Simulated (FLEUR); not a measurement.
FLEUR run on SrAlGeH (P3m1, 4 atoms in the cell): self-consistent single point.

Method of the run: PBEsol, all-electron FLAPW (FLEUR), scalar-relativistic valence.

The change in words: lattice scaled by 0.98. Reference geometry:
```yaml
crystal:
  lattice:
    - [4.26579, 0.00000, 0.00000]
    - [-2.13289, 3.69428, 0.00000]
    - [0.00000, 0.00000, 4.96727]
  atoms:
    - { symbol: Sr, position: [0.33333, 0.66667, 0.00460] }
    - { symbol: Al, position: [0.00000, 0.00000, 0.45805] }
    - { symbol: Ge, position: [0.66667, 0.33333, 0.56130] }
    - { symbol: H, position: [0.00000, 0.00000, 0.10525] }
```

Reference input (self-consistent single point, DFT, PBEsol, all-electron FLAPW (FLEUR), scalar-relativistic valence): Kmax = 4.7 1/bohr; GmaxXC = 18.8 1/bohr; xcFunctional = PBEs; jspins = 1; l_soc = F; mode = hist; fermiSmearingEnergy = 0.00036749 Htr; mesh (inpgen div1-3) = 5 5 4; inpgen gamma flag = true; Gmax = 18.8 1/bohr; numbands = 0; maxIterBroyd = 25. This run's input differs from it in these lines:

```diff
@@ -3,6 +3,6 @@
 &input film=f /
-1.0000000000 -0.0000000155 0.0000000000
--0.4999999866 0.8660254115 0.0000000000
-0.0000000000 0.0000000000 1.1644430853
-8.0611753428
+1.0000000000 -0.0000000101 0.0000000000
+-0.4999999912 0.8660254089 0.0000000000
+0.0000000000 0.0000000000 1.1644432635
+7.8999512760
 1.0 1.0 1.0
@@ -46,5 +46,5 @@
          <bravaisMatrix>
-            <row-1>    8.0611753428000004    -0.0000001249482178     0.0000000000000000</row-1>
-            <row-2>   -4.0305875633802506     6.9811826934220242     0.0000000000000000</row-2>
-            <row-3>    0.0000000000000000     0.0000000000000000     9.3867798873143187</row-3>
+            <row-1>    7.8999512760000004    -0.0000000797895079     0.0000000000000000</row-1>
+            <row-2>   -3.9499755684804287     6.8415585340879774     0.0000000000000000</row-2>
+            <row-3>    0.0000000000000000     0.0000000000000000     9.1990450453164296</row-3>
          </bravaisMatrix>
```

Output (repeated stretches shortened):

```
 Iteration:     1   Distance:       7.27504777 me/bohr^3
 Iteration:     2   Distance:       6.77180879 me/bohr^3
 Iteration:     3   Distance:       1.60629781 me/bohr^3
 Iteration:     4   Distance:       1.30253316 me/bohr^3
 Iteration:     5   Distance:       0.68456113 me/bohr^3
   [... 8 lines left out ...]
 Iteration:    14   Distance:       0.00016354 me/bohr^3
 Iteration:    15   Distance:       0.00003475 me/bohr^3
 Iteration:    16   Distance:       0.00002202 me/bohr^3
 Iteration:    17   Distance:       0.00000196 me/bohr^3
 Reset of history
 Run finished successfully
 Stop message:
   Structural relaxation: new displacements generated

[file out, last iteration]
             iter=     18
[...]
          total density-effective poten   -8.8613002312E+03
          total charge density-energy d   -2.0007613649E+02
 Updated energy parameters for spin:           1
[...]
 fermi energy and band-weighting factors:

[...]
FERMIE:
          first approx. to ef    (T=0)  :   0.259914 htr   (energy of the highest occ. eigenvalue)
          number of occ. states  (T=0)  :        238
          first approx. to seigv (T=0)  :  -9.176493 htr
          sum of weights of occ. states :  14.000000
          sum of semicore charge        :   0.000000 e
FERHIS:  Fermi-Energy by histogram:
          bandgap                     :   0.027892 htr
   [... lines left out ...]
          charge neutrality (T=0)     :   0.000000    (zero if the highest occ. eigenvalue is "entirely" occupied)
 Direct bandgap for spin            1 :    6.1964684480602467E-002  Htr
 ---->    free energy=                     -5518.5114377316 htr
   [... lines left out ...]
 TOTAL FORCE FOR ATOM TYPE=  2  X=  0.000   Y=  0.000   Z=  4.214
                       FX_TOT= 0.000000 FY_TOT= 0.000000 FZ_TOT= 0.004210
 TOTAL FORCE FOR ATOM TYPE=  3  X= -3.950   Y=  2.281   Z= -4.036
                       FX_TOT= 0.000000 FY_TOT= 0.000000 FZ_TOT= 0.000794
 TOTAL FORCE FOR ATOM TYPE=  4  X=  0.000   Y=  0.000   Z=  0.968
                       FX_TOT= 0.000000 FY_TOT= 0.000000 FZ_TOT=-0.003913
```

The run converged in 17 iterations. FLEUR gives forces in its relaxation mode, with a further iteration, so its stop message speaks of a relaxation. Against the reference run the free energy is nearly the same (within about 0.01 eV per cell), the largest force goes from 0.089 to 0.217 eV/Å and the gap on the mesh goes from 0.730 to 0.759 eV.

The starting cell comes from a database of computed structures (which also holds hypothetical and non-ambient phases and stackings), without a prior relaxation at this level. For this run, on top of that: lattice scaled by 0.98. Values depend on the basis (sphere radii, cutoffs, local orbitals), which need not be converged.

Cost on one core of a shared machine: roughly 3 min.
